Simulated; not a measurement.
The reference is GaN in the zinc blende structure (space group F-43m, No. 216; a = 4.549 Å). Axes: x, y, z lie along the cube axes.

Method: DFT with PBE, PAW potentials and a 420 eV plane-wave cutoff, no spin-orbit coupling.

Strains are applied to the cell and any free atomic positions relax.

One change was made to it. Results:

```csv
quantity,base,after
"valence-band top at Γ (three highest levels, from the VBM)","0.00, 0.00, 0.00 eV","0.00, 0.00, -0.09 eV"
energy relative to the base (free energy F),0 meV/atom,+3.7 meV/atom
band gap,1.54 eV,1.38 eV
gap character,direct at Γ,direct at Γ
```

Which change produced these results?
A. uniaxial strain ε_zz = +1.00 %
B. uniaxial strain ε_zz = +2.50 %
C. uniaxial strain ε_zz = +2.00 %

C, uniaxial strain ε_zz = +2.00 %. For comparison, the band gap in the other runs: uniaxial strain ε_zz = +1.00 % gives 1.46 eV; uniaxial strain ε_zz = +2.50 % gives 1.34 eV.

Stability against distortions was not tested. This is not the structure that GaN has at room temperature and ambient pressure. k-point labels follow each cell's own Brillouin zone.
